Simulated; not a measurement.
Starting structure for a constructed model of the (110) surface of bcc Mo, a layer of Sn in place of the second plane (bottom of the slab: a bare face, its two planes held).

```xyz
6
Lattice="2.7373 0.0000 0.0000 -0.9124 2.5808 0.0000 0.0000 0.0000 27.0000" Properties=species:S:1:pos:R:3 pbc="T T T"
Mo     0.9124     1.2904     8.0024
Mo     0.0000     0.0000    10.2374
Mo     0.9124     1.2904    12.4725
Mo     0.0000     0.0000    14.7075
Sn     0.9124     1.2904    16.8526
Mo     0.0000     0.0000    18.9976
```

The numbers are results of PBE (plane waves to 420 eV, PAW), not measurements.

Set-up: 6 atoms, 11.0 Å thick at the start with caps and adatoms (thin: gaps and levels are the slab's own); mesh 14x14x1; 0.1 eV smearing; dipole correction on; 2 atoms held, the rest relaxed; start symmetry kept, larger cells not searched; no spin, no spin-orbit, no U. Held atoms (counted from 1): 1, 2.

Task: Which atoms move most when this structure relaxes, how far, and what energy is gained?

Result: the energy falls by 0.43 eV. In PBE it lies 0.16 eV a 1x1 cell over the lowest computed structure of the same composition (a layer of Sn in place of the third plane). Moves over a fifth of the largest (Å, atoms counted from 1):

```
atom    Δx    Δy    Δz
----  ----  ----  ----
Mo6   0.00  0.00  0.47
Sn5   0.00  0.00  0.26
```

Path of the relaxation:

| step | E − E_final (eV) | largest force component (eV/Å) |
|---|---|---|
| 1 | 0.433 | 2.325 |
| 2 | 0.085 | 0.644 |
| 3 | 0.007 | 0.173 |
| 4 | 0.000 | 0.014 |
| 5 | 0.000 | 0.014 |
